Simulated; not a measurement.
```yaml
crystal:
  lattice:
    - [0.00000, 1.75921, 1.75921]
    - [1.75921, 0.00000, 1.75921]
    - [1.75921, 1.75921, 0.00000]
  atoms:
    - { symbol: Ni, position: [0.00000, 0.00000, 0.00000] }
```

Calculation: PBE, rigid bands (plane waves, PAW, scalar-relativistic). Condition of this run: functional PBE, cell relaxed with it. How the cell was made: cell and atoms relaxed with PBE. The run started spin-polarised and ended ferromagnetic.

**Question.** Predict the product ρ₀λ of resistivity and mean free path that follows from the Fermi surface's area.

**Answer.** 4.2 ×10⁻¹⁶ Ω·m².

**Question.** And the Drude plasma energy and the root-mean-square Fermi velocity at 300 K?

**Answer.** 7.0 eV; 3.5e5 m/s.

A metal at this level (no band gap); rigid bands, thermally averaged at 300 K, both spins. The ferromagnetic order is imposed at its 0 K moment, whatever the Curie temperature. Spin-orbit coupling is left out. τ is one relaxation time for all states; the product of resistivity and mean free path takes one path for all states instead.
